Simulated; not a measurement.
**CsHS, response to strain**

Start from CsHS (space group I4/m, No. 87; a cell from a computed database, its experimental status unchecked).

```
CsHS
1.0
   -4.20091     4.20091     4.64983
    4.20091    -4.20091     4.64983
    4.20091     4.20091    -4.64983
Cs H S
4 4 4
Cartesian
  4.20091   0.00000   2.32492
  0.00000   4.20091   2.32492
  0.00000   0.00000   2.51010
  0.00000   0.00000   6.78956
  2.00396   0.74537   0.00000
  2.19695   3.45554   4.64983
  3.45554  -2.19695   4.64983
  0.74537   6.39785   0.00000
  6.29132   1.98623   0.00000
 -2.09041   2.21468   4.64983
  2.21468   2.09041   4.64983
  1.98623   2.11050   0.00000
```

Cartesian axes are those of the cell as printed.

Strains are applied to the cell and any free atomic positions relax; under biaxial strain the out-of-plane vector relaxes too.

Levels (PAW): PBE (420 eV, no SOC); r2SCAN (500 eV, spin-orbit coupling left out).

The base cell above is that of PBE; each level relaxes its own structures.

```csv
case,"band gap, PBE","band gap, r2SCAN"
"biaxial strain −4.98 %, plane normal [001], relaxed out of plane",3.58 eV,3.93 eV
"biaxial strain −1.03 %, plane normal [001], relaxed out of plane",3.54 eV,3.92 eV
isotropic strain −2.03 %,3.46 eV,3.82 eV
isotropic strain +0.77 %,3.36 eV,3.92 eV
uniaxial strain ε_yy = −4.43 %,3.46 eV,3.86 eV
uniaxial strain ε_yy = +1.08 %,3.39 eV,3.89 eV
tensor shear ε_xz = −3.06 %,3.44 eV,3.90 eV
tensor shear ε_xy = −1.48 %,3.44 eV,3.90 eV
```

PBE lies below r2SCAN in every row, by 0.36 eV to 0.56 eV. They disagree on the order of isotropic strain +0.77 % and isotropic strain −2.03 % and of 10 more pairs.

Stability against distortions was not tested.
